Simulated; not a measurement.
(CdS)1/(CdSe)5 wurtzite (11-20) superlattice on CdS

A (11-20) superlattice of 1 layers of CdS and 5 of CdSe (both in the wurtzite type), in-plane lattice that of CdS; the cell holds Cd12S2Se10.

Calculation: PBE (plane waves to 420 eV, PAW). Spin–orbit coupling is left out; PBE gaps are too small against experiment. Its k-point mesh 4×4×2, Fermi–Dirac width 0.01 eV.

The period is 13.61 Å. The in-plane lattice vector is 7.268 Å and the strain of bulk CdSe held on this lattice, in plane and along the normal is -4.25 and -4.55 %, then +5.16 %. The PBE gap of the superlattice over the mesh and listed points off it comes out as 0.64 eV.

```
CELL_PARAMETERS angstrom
      7.26807     0.00000     0.00000
      0.00000     6.82890     0.00000
      0.00000     0.00000    13.60986
ATOMIC_POSITIONS crystal
  Cd 0.98555 0.00904 0.00000
  S  0.01000 0.38133 0.00000
  Cd 0.68112 0.50904 0.00000
  S  0.65667 0.88133 0.00000
  Cd 0.49932 0.99212 0.15911
  Se 0.51637 0.38046 0.16247
  Cd 0.16735 0.49212 0.15911
  Se 0.15029 0.88046 0.16247
  Cd 0.99597 0.99341 0.33117
  Se 0.01874 0.38065 0.33017
  Cd 0.67070 0.49341 0.33117
  Se 0.64792 0.88065 0.33017
  Cd 0.49583 0.99268 0.50000
  Se 0.51858 0.37969 0.50000
  Cd 0.17084 0.49268 0.50000
  Se 0.14808 0.87969 0.50000
  Cd 0.99597 0.99341 0.66883
  Se 0.01874 0.38065 0.66983
  Cd 0.67070 0.49341 0.66883
  Se 0.64792 0.88065 0.66983
  Cd 0.49932 0.99212 0.84089
  Se 0.51637 0.38046 0.83753
  Cd 0.16735 0.49212 0.84089
  Se 0.15029 0.88046 0.83753
```
